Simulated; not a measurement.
Start of a relaxation of In(As,Sb) alloy cell In4As3Sb (zinc blende start), prepared with a machine-learned potential:

```xyz
32
Lattice="-6.3019 6.3021 6.3021 6.3018 -6.3018 6.3017 6.3017 6.3017 -6.3018" Properties=species:S:1:pos:R:3 pbc="T T T"
In     6.5059     3.1427    -3.1517
In     6.3913    -0.0939     0.0994
In     6.2902    -2.9500     3.1526
In     3.0579     6.4141    -3.0486
In     0.2010     0.0101     0.0001
In     3.0619     3.2423     0.1041
In     3.1584     0.0062     3.1515
In     6.2946     3.1404     3.1495
In     3.0619    -3.0556     6.3998
In    -0.0052     6.3052    -0.0018
In    -0.0067     3.1461     3.1515
In     3.0605     6.2091     3.0508
In    -0.1082    -0.0940     6.1989
In     3.1597     3.1433     6.0901
In    -3.1392     6.1001     3.1514
In    -3.1435     3.1428     6.3003
As     1.6180    -1.5301     4.7306
As     7.8539     1.5990     1.6023
As     1.5726     4.7780    -1.5259
As    -1.5813     1.6157     4.7277
As     1.5977     1.6000     1.6425
As     4.7358     4.7060     1.5921
As     4.7672     1.5332     4.6774
As    -4.7252     4.6341     4.7292
As    -1.5165     4.6993     1.5558
As     1.5985     7.8530     1.5107
As     1.5287     4.7254     4.6783
Sb     4.6794    -4.7259     4.7273
Sb     1.5489     1.5515     7.8531
Sb     4.7072     4.7507    -4.7039
Sb     4.7285     1.5743    -1.5262
As     4.6662    -1.5491     1.5554
```

All values below come from PBE (plane waves to 420 eV, PAW). Scalar-relativistic, without spin–orbit coupling. Its k-point mesh 3×3×3, Fermi–Dirac width 0.01 eV.

Held fixed: nothing of the cell; free forces relaxed under 0.03 eV/Å.

Q: What does it relax into, and how much energy is released?

A: The energy falls by 0.098 eV, and the end has space group P1.

```xyz
32
Lattice="-6.2991 6.3038 6.3018 6.3004 -6.2959 6.2952 6.2982 6.2951 -6.2939" Properties=species:S:1:pos:R:3 pbc="T T T"
In     6.4639     3.1284    -3.1493
In     6.3819    -0.0698     0.0812
In     6.3000    -2.9855     3.1547
In     3.0827     6.3927    -3.0659
In     0.1727     0.0167    -0.0081
In     3.0713     3.2173     0.0708
In     3.1646     0.0156     3.1497
In     6.2765     3.1455     3.1499
In     3.0774    -3.0834     6.3821
In    -0.0342     6.3256     0.0175
In    -0.0228     3.1271     3.1495
In     3.0842     6.2327     3.0740
In    -0.1061    -0.0686     6.2149
In     3.1703     3.1407     6.1279
In    -3.1374     6.1487     3.1523
In    -3.1208     3.1376     6.3110
As     1.5981    -1.5457     4.7284
As     7.8494     1.5969     1.6178
As     1.5522     4.7964    -1.5222
As    -1.5929     1.5993     4.7261
As     1.5962     1.5981     1.6227
As     4.7031     4.7034     1.5778
As     4.7485     1.5525     4.6809
As    -4.7042     4.6523     4.7295
As    -1.5509     4.6985     1.5731
As     1.5978     7.8518     1.5340
As     1.5460     4.7070     4.6803
Sb     4.7016    -4.7093     4.7227
Sb     1.5522     1.5609     7.8387
Sb     4.7356     4.7404    -4.7181
Sb     4.7376     1.5600    -1.5366
As     4.6997    -1.5482     1.5707
```
